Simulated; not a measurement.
The reference is SnO (space group P4/nmm, No. 129; a = 3.7685 Å, c = 4.5571 Å; layered, stacked along the Cartesian z axis; relaxed with 0.1 eV smearing). Axes: x, y, z lie along a, b, c of the conventional cell.

Level of theory: DFT with PBEsol-D3(BJ), PAW potentials and a 420 eV plane-wave cutoff, spin-orbit coupling left out.

Base values:

```
Item       Result
--------  -------
Pressure  0.0 GPa
```

Modification: the cell is stretched by 1.20 % along z with no lateral relaxation, atoms relaxed at fixed cell.

Problem. What happens to the energy relative to the base?

Solution. The energy goes up by 0.4 meV/atom.

Problem. What does the calculation give for the pressure after the change?

Solution. The pressure (mean of the normal stresses, compression positive) goes from zero to -0.4 GPa.

The cells carry an imposed strain or load. No phonon test of stability was made. All final runs are without spin polarisation.
